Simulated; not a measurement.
Unnamed-code run on LaSiNi₄ (Cmmm, 6 atoms in the cell): self-consistent single point.

Method of the run: LDA (PW92) with spin-orbit coupling, PAW files made with PBE (plane waves; the unnamed code).

```
CELL_PARAMETERS angstrom
      2.60688    -4.11702     0.00000
      2.60688     4.11702     0.00000
      0.00000     0.00000     3.94953
ATOMIC_POSITIONS crystal
  La 0.00000 0.00000 0.00000
  Si 0.50000 0.50000 0.50000
  Ni 0.34245 0.65755 0.00000
  Ni 0.65755 0.34245 0.00000
  Ni 0.50000 0.00000 0.50000
  Ni 0.00000 0.50000 0.50000
```

Reference input (self-consistent single point, DFT, LDA (PW92), plane waves, PAW files made with PBE): basis.ecutwfc = 420 eV; kpoints.mp_grid.grid = 6 6 7; hamiltonian.xc = lda; hamiltonian.pseudopotentials = {kind: paw} (the program's default PAW files); scf.occupations.method = fermi_dirac; scf.occupations.width = 0.1 eV. This run's input differs from it in these lines:

Unnamed-code input:
```diff
@@ -19,3 +19,6 @@
   xc: lda
-  pseudopotentials: { paw: { folder: ./paw }, kind: paw }
+  pseudopotentials: { paw: { folder: ./paw }, kind: paw_fr }
+magnetization:
+  noncollinear: true
+  spin_orbit: true
 scf:
```

Output, abridged:

```
SCF iter   1: F=—  HF=-29788.850456 eV  |F-HF|=—  |Δ(HF+E_count)|=         —  Δρ=6.08e-2  dr2=2.66e0  dr2_m=0.00e0 (ungated)  ethr=3.10e-3  |M|=0.00e0 ∫|m|=0.00e0 μB  |m|>n=0.0e0 m-floor=0.0e0 τ_xc=0.0e0  β_m=0.30  ⟨swp⟩=4.9  Hψ=13299  notcnv=0
all-band conjugate gradients solve this SCF's bands
preconditioner: auto → Kerker (q_TF=auto, 2.740 Å⁻¹)
spin=Noncollinear: Kerker preconditioning applied to the charge; magnetization (m_x, m_y, m_z) channels mix plain (no charge-response kernel on spin).
   [... lines left out ...]
SCF iter  13: F=—  HF=-29788.223845 eV  |F-HF|=—  |Δ(HF+E_count)|=   2.52e-7  Δρ=1.39e-5  dr2=1.25e-7  dr2_m=0.00e0 (ungated)  ethr=4.81e-9  |M|=0.00e0 ∫|m|=0.00e0 μB  |m|>n=0.0e0 m-floor=0.0e0 τ_xc=0.0e0  β_m=0.65  ⟨swp⟩=1.3  Hψ=2740  notcnv=0  defer=40
SCF iter  14: F=-29788.223845 eV  HF=-29788.223845 eV  |F-HF|=3.79e-9  |Δ(HF+E_count)|=   8.21e-9  Δρ=2.66e-6  dr2=4.41e-9  dr2_m=0.00e0 (ungated)  ethr=1.15e-10  |M|=0.00e0 ∫|m|=0.00e0 μB  |m|>n=0.0e0 m-floor=0.0e0 τ_xc=0.0e0  ⟨swp⟩=7.4  Hψ=11156  notcnv=0
SCF 1 converged in 14 iterations: F = -29788.223845 eV  dr2 = 4.41e-9
Magnetization: |M| = 0.0000 μB,  M = (+0.0000, +0.0000, +0.0000) μB
Absolute magnetization: 0.0000 μB (∫|m|)
  site 0: m = (+0.0000, +0.0000, +0.0000) μB, |m| = 0.0000 μB  (R = 1.16 Å)
  site 1: m = (+0.0000, +0.0000, +0.0000) μB, |m| = 0.0000 μB  (R = 0.97 Å)
  site 2: m = (+0.0000, +0.0000, +0.0000) μB, |m| = 0.0000 μB  (R = 0.97 Å)
  site 3: m = (+0.0000, +0.0000, +0.0000) μB, |m| = 0.0000 μB  (R = 0.97 Å)
  site 4: m = (+0.0000, +0.0000, +0.0000) μB, |m| = 0.0000 μB  (R = 1.01 Å)
  site 5: m = (+0.0000, +0.0000, +0.0000) μB, |m| = 0.0000 μB  (R = 1.01 Å)
Free energy (F): -29788.223845 eV
Internal energy: -29788.101382 eV  (E = F + TS)
E sigma→0 (E₀):  -29788.162614 eV
Entropy (-TS):   -0.122462 eV (-20.410 meV/atom)
Fermi energy:    15.446693 eV
   [... lines left out ...]
  atom   6  Ni     0.00000000     0.00000000     0.00000000
--- Stress (GPa, compression-positive) ---
       -7.197698       0.000000       0.000000
        0.000000      -7.104511       0.000000
        0.000000       0.000000      -7.387153
  P = ⅓ Tr σ = -7.2298 GPa (-72.298 kbar)
  The stress holds the Pulay correction. Without it, at fixed plane waves, as pw.x and ABINIT print it: P = -7.3079 GPa
```

The run converged in 14 iterations. No starting moments were set, which holds the run non-magnetic: the zero moments are imposed, not a test for magnetism. Against the reference run the pressure moves little (-7.21 to -7.23 GPa) and the largest force hardly changes (0.009 to 0.007 eV/Å).

The starting cell comes from a database of computed structures (which also holds hypothetical and non-ambient phases and stackings), without a prior relaxation at this level. With a pressure of about -7 GPa the cell is away from its equilibrium volume at this level. The unnamed code's pressure includes its estimate of the finite-basis (Pulay) stress.

Cost on one core of a shared machine: roughly 80 s.
